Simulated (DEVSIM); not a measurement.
Structure: Schottky contact on n-type In0.49Ga0.51P, at 350 K.

```tsv
layer (left to right)	material	thickness (μm)	Nd (cm⁻³)	τn (s)	τp (s)
1	In0.49Ga0.51P	1.40	3.8e16	8.4e-10	8.4e-10
```

Left contact: Schottky, work function 5.31 eV, emission velocity 2e6 cm/s. Right contact: ohmic. Voltage is applied to the left contact. Recombination: SRH at mid-gap. Mobility is μmin + (μ − μmin)/(1 + (N/Nref)^α).

The device is made up for the run: typed textbook-type constants, with dimensions and the other settings drawn at random. Values at 300 K; Nc and Nv go as T^1.5, mobilities as T to minus their exponent, the gap by Varshni's rule with the affinity fixed. The table also holds parameters that only a changed run uses.

```tsv
parameter	In0.49Ga0.51P
gap (eV)	1.89
affinity (eV)	4
permittivity	11.8
Nc (cm⁻³)	9e17
Nv (cm⁻³)	1.3e19
μn (cm²/Vs)	1500
μp (cm²/Vs)	80
μn,min	400
μp,min	15
Nref,n	2e16
Nref,p	1.5e17
αn	0.7
αp	0.8
T exponent of μn	1.66
T exponent of μp	2
Cn (cm⁶/s)	3e-30
Cp (cm⁶/s)	3e-30
Varshni α (eV/K)	0.0005
Varshni β (K)	250
```

Model (solved in DEVSIM): 1D drift-diffusion, Boltzmann statistics, complete ionisation; no tunnelling, impact ionisation, image-force lowering or self-heating. Metal contacts follow the ideal Schottky-Mott rule: no Fermi-level pinning, no interface dipoles.

Base results: dark forward voltage at 1 A/cm² (V) 0.926; largest field in the device at zero bias (V/cm) 120000; potential step across the device at zero bias (V) 1.208; dark forward voltage at 100 A/cm² (V) 1.070.

Problem. What follows from this one change: thickness of layer 1 1.4 → 7 μm?

Solution. dark forward voltage at 1 A/cm² little changed (0.926 V); largest field in the device at zero bias little changed (120000 V/cm); potential step across the device at zero bias little changed (1.208 V); dark forward voltage at 100 A/cm² 1.070 → 1.084 V.

Problem. What follows from this one change: temperature 350 → 300 K?

Solution. dark forward voltage at 1 A/cm² 0.926 → 0.986 V; largest field in the device at zero bias little changed (120000 V/cm); potential step across the device at zero bias 1.208 → 1.228 V; dark forward voltage at 100 A/cm² 1.070 → 1.110 V.

Problem. What follows from this one change: doping Nd of layer 1 3.8e+16 → 3.8e+15 cm^-3?

Solution. dark forward voltage at 1 A/cm² little changed (0.929 V); largest field in the device at zero bias 120000 → 36000 V/cm; potential step across the device at zero bias 1.208 → 1.138 V; dark forward voltage at 100 A/cm² 1.070 → 1.095 V.

Problem. What follows from this one change: metal work function 5.31 → 5.16 eV?

Solution. dark forward voltage at 1 A/cm² 0.926 → 0.776 V; largest field in the device at zero bias little changed (110000 V/cm); potential step across the device at zero bias 1.208 → 1.058 V; dark forward voltage at 100 A/cm² 1.070 → 0.920 V.
